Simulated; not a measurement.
End structure of OH on the 1x1 (10-10) surface of wurtzite AlN (cut with top plane Al + N), one in a 2x1 cell, started at the site 'top Al':

Host crystal: wurtzite AlN, with a band gap (PBE, scalar-relativistic without spin-orbit coupling).

```
CELL_PARAMETERS angstrom
      6.26051     0.00000     0.00000
      0.00000     5.01816     0.00000
      0.00000     0.00000    28.50000
ATOMIC_POSITIONS crystal
  Al 0.25000 0.02241 0.35083
  Al 0.75000 0.02241 0.35083
  N  0.25000 0.37314 0.34316
  N  0.75000 0.37314 0.34316
  Al 0.00000 0.48987 0.37024
  Al 0.50000 0.48987 0.37024
  N  0.00000 0.87145 0.37292
  N  0.50000 0.87145 0.37292
  Al 0.00000 0.99850 0.43815
  Al 0.50000 0.99850 0.43815
  N  0.00000 0.37756 0.43675
  N  0.50000 0.37756 0.43675
  Al 0.25000 0.49439 0.46754
  Al 0.75000 0.49439 0.46754
  N  0.25000 0.87668 0.46832
  N  0.75000 0.87668 0.46832
  Al 0.25006 0.99621 0.53212
  Al 0.74998 0.99649 0.53201
  N  0.25037 0.37701 0.53151
  N  0.74974 0.37789 0.53180
  Al 0.00187 0.49634 0.56271
  Al 0.49823 0.49657 0.56303
  N  0.00045 0.87690 0.56285
  N  0.49953 0.87733 0.56300
  Al 0.99032 0.99577 0.62777
  Al 0.51046 0.99633 0.62795
  N  0.00087 0.37239 0.62657
  N  0.49960 0.37347 0.62733
  Al 0.24837 0.48987 0.65961
  Al 0.75155 0.51795 0.64993
  N  0.25047 0.86002 0.64904
  N  0.75039 0.87089 0.65707
  O  0.22344 0.39203 0.71770
  H  0.27938 0.49241 0.74381
```

Model: 34-atom slab, 8.9 Å thick at the start under the adsorbate (thin: gaps and levels are the slab's own), 3x4x1 mesh, Fermi-Dirac 0.01 eV, dipole correction, single point; no symmetry held, on the structure that PBE left; spin-polarised, ending with about 1.0 μB a cell; orders that need a larger cell were not tried, no spin-orbit, no U, no dispersion correction. The program's check for a lower electronic state was not made. At the end it is bonded to Al. In PBE it is, or lies within 0.03 eV of, the lowest of the starts that converged; the order may differ at this level.

A negative adsorption energy means that the adsorbate is more stable on the surface than in its reference.

Question: What is the computed adsorption energy against H2O(g) − ½ H2(g) at the same level (r2SCAN, at the PBE geometry and the start's symmetry)?

Answer: -0.58 eV

Question: Give the change of the step from the bottom to the top vacuum level, against the clean slab at the level r2SCAN, at the PBE geometry and the start's symmetry.

Answer: 0.27 eV
